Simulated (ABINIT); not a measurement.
# Short convergence ladders for CaO (Fm-3m, 2 atoms in the cell)

```yaml
crystal:
  lattice:
    - [0.00000, 2.41222, 2.41222]
    - [2.41222, 0.00000, 2.41222]
    - [2.41222, 2.41222, 0.00000]
  atoms:
    - { symbol: Ca, position: [0.00000, 0.00000, 0.00000] }
    - { symbol: O, position: [0.50000, 0.50000, 0.50000] }
```

Base method: PBE, PAW (JTH v2.0 PBE PAW) (plane waves; ABINIT).

Base settings: pseudos = [Ca.GGA_PBE-JTH.xml, O.GGA_PBE-JTH.xml]; ecut = 24 Ha; pawecutdg = 48 Ha; occopt = 3; tsmear = 0.00073499 Ha; ngkpt = 7 7 7; nshiftk = 1; shiftk = 0 0 0; potentials = JTH v2.0 PBE PAW; nband = 13.

The count of work is k-points × plane waves × bands × iterations; it is no time. Core times come from one kind of shared machine, to one figure; runs under 30 s give none.

**The force threshold of a relaxation**

On CaO (I4mm, 2 atoms in the cell): one atom moved by 0.15 angstrom.

In this ladder: ionmov = 22; ntime = 40.

The mesh stays at the base's, so the ladder's end is converged at best in this setting alone.

Only quantities that move along the ladder and can be compared are tabulated.

These are the values that this program gave, and no reference: the one-centre exchange-correlation terms come from a truncated expansion.

```tsv
tolmxf	free energy less the last step's (meV/atom)	largest force left (eV/Å)	relaxation steps	core time / last (rough)
0.00389 Ha/bohr	0.56	0.0796	3	0.6
0.00194 Ha/bohr	0.56	0.0796	3	0.9
0.000972 Ha/bohr	0.01	0.0105	4	0.7
0.000583 Ha/bohr	0.01	0.0105	4	1
0.000389 Ha/bohr	0.01	0.0105	4	1
0.000194 Ha/bohr	0.00	0.0001	5	2
9.72e-05 Ha/bohr	0.00	0.0001	5	1
3.89e-05 Ha/bohr	0.00	0.0001	5	2
1.94e-05 Ha/bohr	0.00	0.0001	5	1
```

Coarsest tolmxf that holds the largest force left within 0.005 eV/Å of the last step, with all finer ones: 0.000194 Ha/bohr; the step before is off by 0.010 eV/Å.

Coarsest tolmxf that holds the free energy within 0.2 meV/atom of the last step, with all finer ones: 0.000972 Ha/bohr; the step before is off by 0.56 meV/atom.

Two neighbours can agree and both be off: 0.00389 Ha/bohr and 0.00194 Ha/bohr differ by 0.00 meV/atom in the free energy, yet lie about 0.56 meV/atom from the last step.

**The size of the supercell around a displaced atom**

On CaO (Fm-3m, 4 atoms in the cell), and larger cells.

Steps: 2 x 1 x 1 supercell, one Ca atom moved by 0.02 angstrom along z; 2 x 2 x 1 supercell, one Ca atom moved by 0.02 angstrom along z; and so on, with the mesh thinned in proportion.

Only quantities that move along the ladder and can be compared are tabulated.

These are the values that this program gave, and no reference: the one-centre exchange-correlation terms come from a truncated expansion.

```csv
atoms,largest change of a force by the displacement (eV/Å),count of work / last,core time / last (rough)
4,0.1408,0.48,0.4
8,0.1709,0.66,0.7
16,0.1638,1.0,1
```

Smallest size that holds the largest change of a force by the displacement within 0.005 eV/Å: not settled: the last two steps still differ by 0.0071 eV/Å, over half the tolerance, so the ladder does not show it.

On the base run: the starting cell has typed, rounded lattice constants, without a prior relaxation at this level. Its lattice was rescaled by up to half a per cent.
